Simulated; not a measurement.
**Configurations in cells of Al (fcc)**

Each row is the first configuration less the second in one cell. Values in eV. "V_Al amid 12 Al" names the neighbours of the site in pure Al; in the closer pairs the dopant takes the place of one of them.

All numbers come from an electronic-structure code, plane waves with PAW, the program's default PAW set, cutoff 420 eV, 500 eV for r2SCAN. The structures are at rest with PBE, within the held lattices; other levels are single points on them. Neutral cells; Fermi-Dirac smearing of at most 0.10 eV in the solids, energies taken to zero width. The lattices are those relaxed with PBE, so at other levels the solids can be strained, which adds to the spread. Larger cells are relaxed from a start prepared with the learned potential CHGNet, on a coarser mesh till forces fall under 0.03 eV/Å, which some starts already meet. A dispersion term (D3(BJ), or D4 for r2SCAN) was computed beside these levels and is taken off wherever the name lacks it. No zero-point or thermal terms. Cells are local rest points, mostly with their start's symmetry. The runs are scalar-relativistic, without spin-orbit coupling. Values are for these cell sizes. For some rows a cell is symmetric and got no random move, so less symmetric positions weren't tried.

| system | PBE | r2SCAN | PBEsol | RPBE | LDA |
|---|---|---|---|---|---|
| Al:Pt_Al + V_Al (V_Al amid 12 Al; 3.9 Å apart) less Al:Pt_Al + V_Al (V_Al amid 12 Al; 3.0 Å apart) | 0.09 | 0.10 | 0.09 | ? | 0.08 |
| Al:Hf_Al + V_Al (V_Al amid 12 Al; 2.8 Å apart) less Al:Hf_Al + V_Al (V_Al amid 12 Al; 4.0 Å apart) | 0.31 | 0.32 | 0.32 | 0.29 | 0.34 |
| Al:Ru_Al + V_Al (V_Al amid 12 Al; 3.0 Å apart) less Al:Ru_Al + V_Al (V_Al amid 12 Al; 4.0 Å apart) | 0.11 | 0.14 | 0.10 | 0.12 | 0.09 |
| Al:Rh_Al + V_Al (V_Al amid 12 Al; 3.0 Å apart) less Al:Rh_Al + V_Al (V_Al amid 12 Al; 3.9 Å apart) | 0.02 | 0.03 | 0.01 | ? | 0.01 |
| Al:Os_Al + V_Al (V_Al amid 12 Al; 4.0 Å apart) less Al:Os_Al + V_Al (V_Al amid 12 Al; 3.0 Å apart) | -0.09 | -0.11 | -0.08 | -0.09 | -0.07 |
| Al:H_i (H_i amid 6 Al) less Al:H_i (H_i amid 4 Al) | 0.11 | 0.13 | 0.08 | 0.10 | 0.12 |
| Al:In_Al + V_Al (V_Al amid 12 Al; 2.6 Å apart) less Al:In_Al + V_Al (V_Al amid 12 Al; 4.0 Å apart) | -0.24 | -0.26 | -0.22 | -0.26 | -0.21 |
| Al(111) slab with CH3 (bound to 1 Al, above the top plane) less Al(111) slab with CH3 (no bond, above the top plane) | -0.83 | -0.86 | -0.72 | ? | -0.71 |
| Al:Pd_Al + V_Al (V_Al amid 12 Al; 2.9 Å apart) less Al:Pd_Al + V_Al (V_Al amid 12 Al; 3.9 Å apart) | -0.03 | -0.03 | -0.03 | -0.04 | -0.03 |
| Al:Ir_Al + V_Al (V_Al amid 12 Al; 3.9 Å apart) less Al:Ir_Al + V_Al (V_Al amid 12 Al; 3.0 Å apart) | 0.03 | 0.02 | 0.03 | 0.02 | 0.04 |

Q: Complete the blanks.

A: 
- Al:Pt_Al + V_Al (V_Al amid 12 Al; 3.9 Å apart) less Al:Pt_Al + V_Al (V_Al amid 12 Al; 3.0 Å apart), RPBE: 0.10
- Al:Rh_Al + V_Al (V_Al amid 12 Al; 3.0 Å apart) less Al:Rh_Al + V_Al (V_Al amid 12 Al; 3.9 Å apart), RPBE: 0.02
- Al(111) slab with CH3 (bound to 1 Al, above the top plane) less Al(111) slab with CH3 (no bond, above the top plane), RPBE: -0.89
